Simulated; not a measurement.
Consider a periodic stack without vacuum, hcp Ti (0 0 1) on silicon (1 1 1) (film strained to the substrate, faces as cut): substrate slab Si40, film Ti28, surface cells [[0, -2], [2, -2]] and [[-3, -1], [-2, -3]], film strained by -0.5 and -0.5 %, faces Si/Si and Ti/Ti as cut (like faces can put a slab off its formula). Its start:

```
Ti7Si10
1.0
    7.73566     0.00007     0.03663
    3.86792     6.69932    -0.01296
    3.65892     2.68188    23.97713
Si Ti
40 28
Direct
  0.53724   0.93393   0.05524
  0.12882   0.86943   0.06363
  0.61082   0.34495   0.09110
  0.05066   0.43149   0.05859
  0.92353   0.21669   0.04114
  0.40906   0.29525   0.04249
  0.89499   0.78688   0.04887
  0.48367   0.65919   0.04462
  0.19854   0.51771   0.20062
  0.70705   0.53093   0.19999
  0.20630   0.02794   0.19297
  0.71679   0.00147   0.19838
  0.54521   0.87284   0.15767
  0.06174   0.85864   0.16333
  0.55031   0.35340   0.18508
  0.04273   0.37526   0.16009
  0.84346   0.13276   0.32743
  0.34030   0.12936   0.32746
  0.83008   0.63296   0.33615
  0.32854   0.64382   0.32785
  0.17017   0.48075   0.29988
  0.67701   0.48575   0.29918
  0.18081   0.98578   0.29155
  0.68691   0.96965   0.29738
  0.44749   0.74958   0.46849
  0.95457   0.74707   0.46743
  0.47400   0.25936   0.44506
  0.97288   0.25242   0.46056
  0.82234   0.08972   0.42681
  0.31205   0.08917   0.42625
  0.79326   0.59959   0.43463
  0.29370   0.60978   0.42707
  0.17308   0.35812   0.58233
  0.63220   0.34672   0.58709
  0.02664   0.90772   0.58459
  0.54354   0.90537   0.58524
  0.39671   0.70635   0.57053
  0.90318   0.69754   0.56930
  0.48766   0.21560   0.53951
  0.97226   0.22651   0.55956
  0.41525   0.20030   0.66401
  0.96239   0.36817   0.67052
  0.23703   0.94663   0.65806
  0.82696   0.09092   0.67581
  0.13194   0.62662   0.66091
  0.71251   0.77993   0.67590
  0.51788   0.52019   0.67533
  0.14042   0.38486   0.76050
  0.71146   0.50366   0.76684
  0.01531   0.09097   0.76377
  0.56063   0.23257   0.76552
  0.86835   0.79455   0.76548
  0.42713   0.94123   0.76139
  0.27290   0.67649   0.76486
  0.34510   0.14710   0.86131
  0.91970   0.29276   0.86396
  0.22004   0.85683   0.86363
  0.79257   0.99934   0.86110
  0.07338   0.58534   0.86301
  0.64327   0.72096   0.86584
  0.48236   0.43972   0.86721
  0.07352   0.32922   0.95277
  0.64764   0.43147   0.96202
  0.95034   0.01165   0.95673
  0.52657   0.14067   0.95109
  0.78421   0.71942   0.96586
  0.36564   0.88044   0.95748
  0.21133   0.60071   0.96954
```

The start was prepared with a machine-learned potential and then seven earlier steps of this same relaxation, so it is already partly relaxed. The result is one local minimum, with the in-plane cell held and forces under 0.04 eV/Å; the film can end far from its bulk form.

Calculation: PBE (plane waves to 420 eV, PAW). No spin–orbit coupling; the runs are not spin-polarised; PBE gaps are too small against experiment. Its k-point mesh 4×4×1, Fermi–Dirac width 0.05 eV.

Problem. Predict the relaxed interface.

Solution. 
```
Item                                                                                        Value
--------------------------------------------------------------------------------  ---------------
interface area                                                                            51.8 Å²
period                                                                                    24.01 Å
gaps between the outermost planes at the two interfaces                           1.82 and 1.82 Å
Si–Ti contacts across the interfaces within 1.22 times the sum of covalent radii  38, mean 2.73 Å
```
